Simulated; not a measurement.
Start from P (space group Cmce, No. 64; a = 3.3510 Å, b = 9.8876 Å, c = 3.8192 Å; layered, stacked along the Cartesian y axis; relaxed with 0.1 eV smearing). Axes: x, y, z lie along a, b, c of the conventional cell.

All numbers come from PBEsol-D3(BJ), scalar-relativistic without spin-orbit coupling, earlier PAW set. The structure is that of black phosphorus, but this level contracts it strongly, mostly along c, and makes it a metal, whereas real black phosphorus is a semiconductor at ambient pressure. The responses below are those of this contracted cell.

Strains are applied to the cell and any free atomic positions relax.

One change was made to it. Results:

The shortest interatomic distance drops by 0.005 Å, from 2.235 Å to 2.230 Å; the energy goes up by 1.0 meV/atom; the largest internal atomic displacement is 0.031 Å.

Problem. Name the change that was made.
(A) strain tensor (xx, yy, zz, yz, xz, xy) = (−0.59, +0.82, +1.01, −0.67, −0.09, +0.92) %
(B) isotropic strain −3.57 %
(C) strain tensor (xx, yy, zz, yz, xz, xy) = (−2.01, +0.53, −0.26, −0.47, −0.94, −0.43) %

Solution. A, strain tensor (xx, yy, zz, yz, xz, xy) = (−0.59, +0.82, +1.01, −0.67, −0.09, +0.92) %. For comparison, the energy relative to the base in the other runs: strain tensor (xx, yy, zz, yz, xz, xy) = (−2.01, +0.53, −0.26, −0.47, −0.94, −0.43) % gives +5.6 meV/atom; isotropic strain −3.57 % gives +33 meV/atom.

Stability against distortions was not tested.
